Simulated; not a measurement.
Consider MoSi₂ (space group I4/mmm, No. 139; a = 3.217 Å, c = 7.875 Å; relaxed with 0.1 eV smearing). Axes: x, y, z lie along a, b, c of the conventional cell.

Computed with PBE/PAW, spin-orbit coupling left out.

The change: the cell is compressed by 1.24 % along y with no lateral relaxation, atoms relaxed at fixed cell.

Predict the stress tensor and what it implies for the stiffness.

Stress of the strained cell less that of the base (GPa, compression positive):
```
    1.5     0.0     0.0
    0.0     5.0     0.0
    0.0     0.0     1.2
```

Then −Δσ_ii/ε with ε = -0.0124 gives secant stiffness values (nonlinear terms included at this strain): C22 ≈ 404 GPa, C12 ≈ 118 GPa and C23 ≈ 93 GPa.

Stability against distortions was not tested. The final runs are not spin-polarised.
